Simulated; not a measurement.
# (Si,Ge)2N2O: GeN8O4Si7

A 20-atom cell of (Si,Ge)2N2O started in the sinoite (Si2N2O type) structure, site fractions Si 0.875, Ge 0.125, short-range order -0.14 in the first shell of the mixed sites (0 is random, a negative value favours unlike neighbours), space group P1 at the end.

Levels used, each named beside its values: PBE (plane waves to 420 eV, PAW); PBE with spin-orbit coupling (plane waves to 420 eV, PAW); HSE06 (plane waves to 420 eV, PAW). Geometries and values that name no level are of the first. Values not marked SOC have no spin–orbit coupling; PBE gaps are too small against experiment. Its k-point mesh 5×4×4, Fermi–Dirac width 0.01 eV. HSE06 ran on meshes of its own (3×3×3); its edges and gaps are taken over the mesh and over extra points off it, mostly where PBE has its edges.

The volume per atom is 12.42 Å³. The N–Si bonds is 1.740 Å on average, from 1.728 to 1.752 (21), the O–Si bonds is 1.640 Å on average, from 1.636 to 1.642 (7) and the Ge–N bonds is 1.832 Å on average, from 1.830 to 1.837 (3). The Ge–O bonds comes out as 1.774 Å on average, from 1.774 to 1.774 (1) and the PBE gap over the mesh and listed points off it is 4.39 eV. The HSE06 gap (3×3×3 mesh) is 5.96 eV and the PBE+SOC gap over the mesh and listed points off it is 4.39 eV.

```yaml
crystal:
  lattice:
    - [-0.00238, -5.58051, 0.00646]
    - [-4.52047, 2.79404, -4.94162]
    - [4.50638, 2.79789, -4.92655]
  atoms:
    - { symbol: Ge, position: [0.21202, 0.18630, 0.54090] }
    - { symbol: Si, position: [0.71415, 0.68644, 0.04008] }
    - { symbol: Si, position: [0.26887, 0.29279, 0.94315] }
    - { symbol: Si, position: [0.76118, 0.78705, 0.43633] }
    - { symbol: Si, position: [0.21482, 0.54641, 0.18402] }
    - { symbol: Si, position: [0.71445, 0.03729, 0.68970] }
    - { symbol: Si, position: [0.26690, 0.93699, 0.28905] }
    - { symbol: Si, position: [0.76927, 0.43781, 0.79351] }
    - { symbol: N, position: [0.06164, 0.96234, 0.40439] }
    - { symbol: N, position: [0.57231, 0.47005, 0.91453] }
    - { symbol: N, position: [0.56678, 0.65937, 0.22217] }
    - { symbol: N, position: [0.06576, 0.15487, 0.73722] }
    - { symbol: N, position: [0.07449, 0.41615, 0.97268] }
    - { symbol: N, position: [0.57238, 0.91324, 0.47133] }
    - { symbol: N, position: [0.58199, 0.22536, 0.66460] }
    - { symbol: N, position: [0.06865, 0.72971, 0.15181] }
    - { symbol: O, position: [0.66563, 0.88199, 0.88493] }
    - { symbol: O, position: [0.16744, 0.40610, 0.38634] }
    - { symbol: O, position: [0.84344, 0.63866, 0.63993] }
    - { symbol: O, position: [0.35238, 0.14562, 0.14788] }
```
